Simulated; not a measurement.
A working input for Ba3TaSi2Ga3O14 (P321, 23 atoms in the cell) (DFT, r2SCAN, plane waves, default PAW files made with PBE):

Input:
```yaml
# Ba3TaGa3(SiO7)2
crystal:
  lattice:
    - [8.48349400, 0.00000000, 0.00000000]
    - [-4.24174700, 7.34692100, 0.00000000]
    - [0.00000000, 0.00000000, 5.17279000]
  atoms:
    - { symbol: Ba, position_ang: [3.66588743, 0.00000000, 0.00000000] }
    - { symbol: Ba, position_ang: [-1.83294371, 3.17475150, 0.00000000] }
    - { symbol: Ba, position_ang: [2.40880329, 4.17216950, 0.00000000] }
    - { symbol: Ta, position_ang: [0.00000000, 0.00000000, 0.00000000] }
    - { symbol: Si, position_ang: [-0.00000424, 4.89794978, 2.49173294] }
    - { symbol: Si, position_ang: [4.24175124, 2.44897122, 2.68105706] }
    - { symbol: Ga, position_ang: [6.32189973, 0.00000000, 2.58639500] }
    - { symbol: Ga, position_ang: [-3.16094986, 5.47492553, 2.58639500] }
    - { symbol: Ga, position_ang: [1.08079714, 1.87199547, 2.58639500] }
    - { symbol: O, position_ang: [-0.00000424, 4.89794978, 4.08650410] }
    - { symbol: O, position_ang: [4.24175124, 2.44897122, 1.08628590] }
    - { symbol: O, position_ang: [2.75968060, 2.19819876, 3.33127676] }
    - { symbol: O, position_ang: [5.19995765, 1.29085402, 3.33127676] }
    - { symbol: O, position_ang: [4.76560275, 3.85786822, 3.33127676] }
    - { symbol: O, position_ang: [0.52385575, 3.48905278, 1.84151324] }
    - { symbol: O, position_ang: [-1.48206640, 5.14872224, 1.84151324] }
    - { symbol: O, position_ang: [0.95821065, 6.05606698, 1.84151324] }
    - { symbol: O, position_ang: [1.38789962, 0.78465116, 1.16232591] }
    - { symbol: O, position_ang: [7.11001632, 0.80963069, 1.16232591] }
    - { symbol: O, position_ang: [4.22732506, 5.75263914, 1.16232591] }
    - { symbol: O, position_ang: [-0.01442194, 1.59428186, 4.01046409] }
    - { symbol: O, position_ang: [-2.85384738, 6.56226984, 4.01046409] }
    - { symbol: O, position_ang: [2.86826932, 6.53729031, 4.01046409] }
kpoints:
  mp_grid: { grid: [4, 4, 5] }
hamiltonian:
  xc: r2scan
  pseudopotentials: { kind: paw }
scf:
  occupations: { method: cold, width: 0.01 Ry }
output:
  forces: true
  eigenvalues: true
  stress: true
```

The run converged in 8 iterations: free energy E − TS (on the zero of these files) -48477.3585 eV; top of the valence band (on the code's own zero) 6.39 eV; gap on the k-point mesh 4.61 eV; pressure 2.62 GPa; largest force (vector length) 0.321 eV/Å. Each of these slips is then made, one at a time (in the first, the atomic positions are scaled with the cell, so the fractional coordinates stay the same; only the lattice lines are shown):

(1)
```diff
-    - [8.48349400, 0.00000000, 0.00000000]
-    - [-4.24174700, 7.34692100, 0.00000000]
-    - [0.00000000, 0.00000000, 5.17279000]
+    - [4.48927200, 0.00000000, 0.00000000]
+    - [-2.24463600, 3.88782300, 0.00000000]
+    - [0.00000000, 0.00000000, 2.73732300]
```

(2)
```diff
-# Ba3TaGa3(SiO7)2
+# Ba3TaSi2Ga3O15
+    - { symbol: O, position_ang: [7.11001632, 0.80963069, 1.16232591] }
```

Question: What happens in each case?

Answer: 
(1) Cell lengths in the wrong unit (bohr against Å). The run converged in 12 iterations without an error; against the sound input the free energy rises by 91.6 eV/atom, the pressure goes from 2.62 to 10960 GPa, the largest force goes from 0.321 to 232.8 eV/Å and no clean gap remains on the mesh (levels overlap or are partly filled), against 4.61 eV before.

(2) One atom entered twice. The program stopped before any SCF iteration.
```
Error: atoms 18 (O) and 23 (O) coincide: fractional positions [0.8931999995491395, 0.11019999942833195, 0.22469999942004223] and [0.8931999995491395, 0.11019999942833195, 0.22469999942004223] are 0.00e0 Å apart, within the symmetry tolerance 1e-5 (fractional) on every axis — remove the duplicate or separate the sites (indices count the expanded ato [...]
```

The starting cell comes from a database of published, mostly measured structures (it also holds non-ambient and calculated ones), without a prior relaxation at this level. Its lattice was rescaled by a random factor within 2.5 % of one. Spin-orbit coupling is off. The program's pressure includes its estimate of the finite-basis (Pulay) stress.

Left out of this page: 3 runs of the series outside the window shown, repeating another row's setting, or not comparable.
